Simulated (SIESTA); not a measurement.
**Short convergence ladders for a (111) slab of SiO2 (cut from a parent of space group no. 227; 6 atoms in the cell)**

```xyz
6
Lattice="5.2055 0.0000 0.0000 2.6028 4.5081 0.0000 0.0000 0.0000 16.6565" Properties=species:S:1:pos:R:3 pbc="T T T"
O      2.2986     2.8298     7.5313
O      3.6000     0.5758     7.5313
O      2.2986     1.3271     9.6565
O      0.9972     0.5758     7.5313
Si     7.5041     4.3325     7.0000
Si     2.2986     1.3271     8.0626
```

Base method: SIESTA with GGA PBEsol, numerical atomic orbitals DZP, PseudoDojo PBEsol standard norm-conserving potentials (rewritten from UPF to PSML).

Base settings: XC.functional = GGA; XC.authors = PBEsol; potentials = PseudoDojo PBEsol standard; PAO.BasisSize = DZP; PAO.EnergyShift = 0.01 Ry; MeshCutoff = 350 Ry; kgrid.MonkhorstPack = 5 5 1; OccupationFunction = FD; ElectronicTemperature = 580.23 K; MaxSCFIterations = 150.

**The vacuum**

The mesh stays at the base's, so the ladder's end is converged at best in this setting alone.

Only quantities that move along the ladder and can be compared are tabulated; forces are left out, as grid noise moves with the cell.

```tsv
vacuum between outermost atoms (Å)	free energy less the last step's (meV/atom)	gap on the mesh (eV)
3.0	-105.90	0.826
5.0	-39.09	0.614
7.0	-25.03	0.567
10.0	-14.84	0.536
14.0	-8.35	0.517
30.0	0.00	0.493
```

State of the gap on the mesh at the end of the ladder: still drifting one way, by 0.043 eV over the last two steps, so the last step is no safe reference.

Smallest vacuum between outermost atoms (Å) that holds the free energy within 5 meV/atom: not settled: the last two steps still differ by 8.3 meV/atom, over half the tolerance, so the ladder does not show it.

**The k-point mesh**

Only quantities that move along the ladder and can be compared are tabulated.

| kgrid.MonkhorstPack | free energy less the last step's (meV/atom) | largest difference of a force vector from the last step's (eV/Å) | gap on the mesh (eV) |
|---|---|---|---|
| 2 2 1 | 8.28 | 0.079 | 0.463 |
| 4 4 1 | 0.05 | 0.002 | 0.513 |
| 5 5 1 | 0.01 | 0.001 | 0.517 |
| 7 7 1 | 0.00 | 0.000 | 0.515 |
| 10 10 1 | 0.00 | 0.000 | 0.514 |
| 14 14 1 | 0.00 | 0.000 | 0.514 |

Coarsest kgrid.MonkhorstPack that holds the free energy within 2 meV/atom of the last step, with all finer ones: 4 4 1; the step before is off by 8.3 meV/atom.

Coarsest kgrid.MonkhorstPack that holds the forces within 0.005 eV/Å of the last step, with all finer ones: 4 4 1; the step before is off by 0.079 eV/Å.

**The cutoff of the real-space grid**

The mesh stays at the base's, so the ladder's end is converged at best in this setting alone.

Only quantities that move along the ladder and can be compared are tabulated.

| MeshCutoff | free energy less the last step's (meV/atom) | largest difference of a force vector from the last step's (eV/Å) |
|---|---|---|
| 175 Ry (176 Ry used) | -0.56 | 0.027 |
| 210 Ry (218 Ry used) | 0.44 | 0.016 |
| 245 Ry (255 Ry used) | 0.38 | 0.004 |
| 350 Ry (367 Ry used) | 0.20 | 0.003 |
| 420 Ry (465 Ry used) | 0.08 | 0.003 |
| 700 Ry (705 Ry used) | 0.00 | 0.000 |

Coarsest MeshCutoff that holds the forces within 0.01 eV/Å of the last step, with all finer ones: 245 Ry (255 Ry used); the step before is off by 0.016 eV/Å.

State of the free energy at the end of the ladder: still drifting one way, by 0.20 meV/atom over the last two steps, so the last step is no safe reference.

On the base run: the starting cell comes from a database of computed structures (which also holds hypothetical and non-ambient phases and stackings), without a prior relaxation at this level. The slab is cut from that crystal, and its faces are unrelaxed. Its lattice was rescaled by up to half a per cent. Spin polarisation is off, though cut faces can carry moments; a gap of a slab can lie between surface states. The two faces of this cut differ, and no dipole correction was used. Values carry the incompleteness of an atom-centred basis. In the base run, forces exceed 1 eV/Å.
